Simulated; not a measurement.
A set of cells, compared by their Bader charge of Hf.

Cell A: HfO2 (P2₁/c), 12 atoms in the cell, k-point mesh 8×8×8 on the run's own vectors.
```yaml
crystal:
  lattice:
    - [5.11447, 0.00000, 0.00445]
    - [0.00000, 5.18099, 0.00000]
    - [-0.87511, 0.00000, 5.22313]
  atoms:
    - { symbol: Hf, position: [0.27620, 0.45823, 0.70821] }
    - { symbol: Hf, position: [0.72380, 0.54177, 0.29179] }
    - { symbol: Hf, position: [0.72380, 0.95823, 0.79179] }
    - { symbol: Hf, position: [0.27620, 0.04177, 0.20821] }
    - { symbol: O, position: [0.44796, 0.74237, 0.97849] }
    - { symbol: O, position: [0.55204, 0.25763, 0.02151] }
    - { symbol: O, position: [0.55204, 0.24237, 0.52151] }
    - { symbol: O, position: [0.44796, 0.75763, 0.47849] }
    - { symbol: O, position: [0.06999, 0.33356, 0.34420] }
    - { symbol: O, position: [0.93001, 0.66644, 0.65580] }
    - { symbol: O, position: [0.93001, 0.83356, 0.15580] }
    - { symbol: O, position: [0.06999, 0.16644, 0.84420] }
```

Cell B: Hf2O3 (P-4m2), 5 atoms in the cell; this is a cell whose start was taken from, or built on, an entry of a structure database, and that this text hasn't matched to a measured one, k-point mesh 10×10×8 on the run's own vectors.
```
CELL_PARAMETERS angstrom
      3.54406     0.00000     0.00000
      0.00000     3.54406     0.00000
      0.00000     0.00000     5.01042
ATOMIC_POSITIONS crystal
  Hf 0.50000 0.00000 0.75018
  Hf 0.00000 0.50000 0.24982
  O  0.00000 0.00000 0.50000
  O  0.50000 0.50000 0.00000
  O  0.50000 0.50000 0.50000
```

Computed with an electronic-structure code (plane waves, PAW), the program's default PAW set, cutoff 500 eV. The structures are at rest with r2SCAN. Neutral cells; Fermi-Dirac smearing of at most 0.05 eV in the solids, energies taken to zero width. No structure search was made; lower ones may exist. Spin-orbit coupling is left out. A dispersion term ran beside these levels; it doesn't touch the electrons. Electrons of density maxima off the nuclei are shared among the atoms. Mean over the atoms, with the range where they differ; positive means electrons lost.

**Question.** What does r2SCAN give for the Bader charge of Hf of each cell (e)?

**Answer.** 
```
system  r2SCAN
------  ------
A         2.73
B         2.16
```

With r2SCAN the value of A exceeds that of B by 0.57 e.

The program is an electronic-structure code.
